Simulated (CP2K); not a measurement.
A relaxation of the atoms of Mg14CdNi (P1, 16 atoms in the cell) with CP2K.

Method of the run: LDA (Pade form), GPW, DZVP-MOLOPT-SR-GTH basis, GTH-PADE potentials (GTH_POTENTIALS) in CP2K.

The change in words: atoms moved at random; EPS_SCF: 1e-06 → 0.001; EXTRAPOLATION: default → USE_GUESS; MAX_FORCE: default → 0.00058; RMS_FORCE: default → 0.00039. Reference geometry:
```yaml
crystal:
  lattice:
    - [6.29048, 0.00000, 0.00000]
    - [-3.14524, 5.44771, 0.00000]
    - [0.00000, 0.00000, 9.87210]
  atoms:
    - { symbol: Mg, position: [0.99640, 0.49820, 0.00000] }
    - { symbol: Mg, position: [0.50180, 0.00360, 0.00000] }
    - { symbol: Mg, position: [0.50180, 0.49820, 0.00000] }
    - { symbol: Mg, position: [0.00027, 0.50013, 0.50000] }
    - { symbol: Mg, position: [0.49987, 0.99973, 0.50000] }
    - { symbol: Mg, position: [0.49987, 0.50013, 0.50000] }
    - { symbol: Mg, position: [0.16065, 0.83935, 0.24148] }
    - { symbol: Mg, position: [0.67870, 0.83935, 0.75852] }
    - { symbol: Mg, position: [0.16065, 0.32130, 0.24148] }
    - { symbol: Mg, position: [0.16065, 0.83935, 0.75852] }
    - { symbol: Mg, position: [0.67870, 0.83935, 0.24148] }
    - { symbol: Mg, position: [0.16065, 0.32130, 0.75852] }
    - { symbol: Mg, position: [0.66667, 0.33333, 0.25168] }
    - { symbol: Mg, position: [0.66667, 0.33333, 0.74832] }
    - { symbol: Cd, position: [0.00000, 0.00000, 0.50000] }
    - { symbol: Ni, position: [0.00000, 0.00000, 0.00000] }
```

Reference input (self-consistent single point, DFT LDA (Pade form), GPW, DZVP-MOLOPT-SR-GTH basis, GTH-PADE potentials (GTH_POTENTIALS)): CUTOFF = 1000 Ry; REL_CUTOFF = 50 Ry; SMEAR/METHOD = FERMI_DIRAC; ELECTRONIC_TEMPERATURE = 1160.45 K; KPOINTS/SCHEME = MONKHORST-PACK 6 6 3; GAMMA_CENTERED = T; XC_FUNCTIONAL = PADE; Mg/BASIS_SET = DZVP-MOLOPT-SR-GTH; Mg/POTENTIAL = GTH-PADE-q10; Cd/BASIS_SET = DZVP-MOLOPT-SR-GTH; Cd/POTENTIAL = GTH-PADE-q12; Ni/BASIS_SET = DZVP-MOLOPT-SR-GTH. This run's input differs from it in these lines:

```diff
@@ -2,3 +2,3 @@
   PROJECT scf
-  RUN_TYPE ENERGY_FORCE
+  RUN_TYPE GEO_OPT
   PRINT_LEVEL MEDIUM
@@ -14,2 +14,3 @@
       EPS_DEFAULT 1E-10
+      EXTRAPOLATION USE_GUESS
     &END QS
@@ -22,3 +23,3 @@
       SCF_GUESS ATOMIC
-      EPS_SCF 1E-6
+      EPS_SCF 0.001
       MAX_SCF 100
@@ -70,18 +71,18 @@
     &COORD
-      Mg       4.70087570     2.71405161     0.00000000
-      Mg       3.14524000     0.01961177     0.00000000
-      Mg       1.58960430     2.71405161     0.00000000
-      Mg      -1.57134618     2.72459294     4.93605000
-      Mg      -0.00000000     5.44624412     4.93605000
-      Mg       1.57134618     2.72459294     4.93605000
-      Mg      -1.62939158     4.57253959     2.38391471
-      Mg       1.62939158     4.57253959     7.48818529
-      Mg       0.00000000     1.75035083     2.38391471
-      Mg      -1.62939158     4.57253959     7.48818529
-      Mg       1.62939158     4.57253959     2.38391471
-      Mg       0.00000000     1.75035083     7.48818529
-      Mg       3.14524315     1.81590318     2.48461013
-      Mg       3.14524315     1.81590318     7.38748987
-      Cd       0.00000000     0.00000000     4.93605000
-      Ni       0.00000000     0.00000000     0.00000000
+      Mg       4.70968867     2.71580578     0.00665380
+      Mg       3.10918297     0.01991685     0.03172893
+      Mg       1.58411271     2.69825324     0.01198473
+      Mg      -1.55200610     2.71749457     4.94062078
+      Mg       0.00623072     5.44819985     4.95111482
+      Mg       1.56439834     2.69528968     4.92099505
+      Mg      -1.65391187     4.55425705     2.35343954
+      Mg       1.61798380     4.57835230     7.47841191
+      Mg      -0.00994210     1.76273349     2.41668021
+      Mg      -1.62424911     4.58616432     7.48885659
+      Mg       1.62409814     4.58072750     2.36315368
+      Mg       0.03579912     1.77092140     7.50571814
+      Mg       3.14901114     1.82229880     2.46924914
+      Mg       3.13681390     1.81374589     7.37279032
+      Cd       0.02653324     0.00391146     4.94208185
+      Ni       0.00245014    -0.00224991    -0.02086962
     &END COORD
@@ -107,2 +108,18 @@
 &END FORCE_EVAL
+&MOTION
+  &GEO_OPT
+    OPTIMIZER BFGS
+    MAX_ITER 60
+    MAX_FORCE 6E-4
+    RMS_FORCE 4E-4
+  &END GEO_OPT
+  &PRINT
+    &CELL ON
+    &END CELL
+    &RESTART OFF
+    &END RESTART
+    &RESTART_HISTORY OFF
+    &END RESTART_HISTORY
+  &END PRINT
+&END MOTION
```

Output (repeated stretches shortened):

```
 SCF WAVEFUNCTION OPTIMIZATION

  Step     Update method      Time    Convergence         Total energy    Change
     1 NoMix/Diag. 0.30E+00      -     1.02101676     -1101.7560362166 -1.10E+03
     2 Broy./Diag. 0.30E+00      -     0.39031762     -1095.6431133154  6.11E+00
     3 Broy./Diag. 0.30E+00      -     0.31131481     -1106.5055997050 -1.09E+01
     4 Broy./Diag. 0.30E+00      -     0.34985968     -1098.2996910955  8.21E+00
     5 Broy./Diag. 0.30E+00      -     0.30561980     -1104.6002044667 -6.30E+00
     6 Broy./Diag. 0.30E+00      -     0.09902903     -1097.1131000457  7.49E+00
     7 Broy./Diag. 0.30E+00      -     0.01766267     -1099.2155665555 -2.10E+00
     8 Broy./Diag. 0.30E+00      -     0.00789436     -1099.4841954636 -2.69E-01
     9 Broy./Diag. 0.30E+00      -     0.00378488     -1099.5622928231 -7.81E-02
    10 Broy./Diag. 0.30E+00      -     0.00439196     -1099.5242524197  3.80E-02
    11 Broy./Diag. 0.30E+00      -     0.00027947     -1099.4204603936  1.04E-01
  *** SCF run converged in    11 steps ***

  Overlap energy of the core charge distribution:               0.00000000000000
  Self energy of the core charge distribution:              -2207.16344460894834
  Core Hamiltonian energy:                                    664.71353719837930
  Hartree energy:                                             583.20224442965196
  Exchange-correlation energy:                               -140.16593152249135
  Electronic entropic energy:                                  -0.00686672775949
  Fermi energy:                                                 0.20421758976159

  Total energy:                                             -1099.42046039360775
  Total energy (extrapolated to T->0):                      -1099.41702702972793

                     Mulliken Population Analysis

   [... lines left out ...]
  Fermi energy:                                                 0.20420036397568
  Total energy:                                             -1099.41494746775288
  Fermi energy:                                                 0.20417903897510
  Total energy:                                             -1099.43008376689727
 ***                    GEOMETRY OPTIMIZATION COMPLETED                      ***
  Fermi energy:                                                 0.20417903897510
  Total energy:                                             -1099.43008376689727
   [... lines left out ...]
      14     Mg       1         10.102570                             -0.102570
      15     Cd       2         12.632582                             -0.632582
      16     Ni       3         18.296418                             -0.296418
 # Total charge                            170.000000                 -0.000000

 ENERGY| Total FORCE_EVAL ( QS ) energy [hartree]          -1099.430083766897269
```

The relaxation met its force limits, but only with a loosely converged density: at EPS_SCF 0.001 the first SCF cycle stops while the total energy still changes by 0.1 hartree in a step. The final energy is therefore uncertain by tenths of an eV and can't give a relaxation energy, and the small residual forces don't prove that the atoms sit at the exact minimum.

Summary of the result:
```
Property                                      Result
------------------------------------  --------------
Free energy E − TS                    -29917.0167 eV
Fermi level (on the code's own zero)         5.56 eV
Pressure                                   -1.16 GPa
Largest force (vector length)             0.017 eV/Å
Relaxation steps                                  42
```

The starting cell comes from a database of computed structures (which also holds hypothetical and non-ambient phases and stackings), without a prior relaxation at this level. For this run, on top of that: atoms moved at random. Spin polarisation is off. Values carry the incompleteness of an atom-centred basis.

Cost on one core of a shared machine: roughly 50 min.
